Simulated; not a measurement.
Starting structure for the (110) surface of zinc-blende BP in its 1x1 cell (cut with top plane B + P, bottom plane B + P), outermost plane spacing 1.61 Å in the ideal cut.

```
CELL_PARAMETERS angstrom
      3.21621     0.00000     0.00000
      0.00000     4.54840     0.00000
      0.00000     0.00000    27.50000
ATOMIC_POSITIONS crystal
  B  0.50000 0.50000 0.29533
  P  0.00000 0.75000 0.29533
  B  0.00000 0.00000 0.35381
  P  0.50000 0.25000 0.35381
  B  0.50000 0.50000 0.41229
  P  0.00000 0.75000 0.41229
  B  0.00000 0.00000 0.47076
  P  0.50000 0.25000 0.47076
  B  0.50000 0.50000 0.52924
  P  0.00000 0.75000 0.52924
  B  0.00000 0.00000 0.58771
  P  0.50000 0.25000 0.58771
  B  0.50000 0.50000 0.64619
  P  0.00000 0.75000 0.64619
  B  0.00000 0.00000 0.70467
  P  0.50000 0.25000 0.70467
```

Level of theory: PBE (plane waves to 420 eV, PAW).

Set-up: 16 atoms, B8P8, 11.3 Å thick at the start; mesh 8x6x1; 0.025 eV smearing; dipole correction on; all atoms relaxed; start symmetry kept, larger cells not searched; no spin, no spin-orbit, no U.

Problem. Which atoms move most when this structure relaxes, how far, and what energy is gained?

Solution. the energy falls by 1.55 eV. Moves over a fifth of the largest (Å, atoms counted from 1):

```tsv
atom	Δx	Δy	Δz
B1	0.00	0.22	0.35
B15	0.00	0.22	-0.35
P2	0.00	0.02	-0.13
P16	0.00	0.02	0.13
```

Path of the relaxation:

| step | E − E_final (eV) |
|---|---|
| 1 | 1.553 |
| 2 | 0.439 |
| 3 | 0.030 |
| 4 | 0.002 |
| 5 | 0.000 |
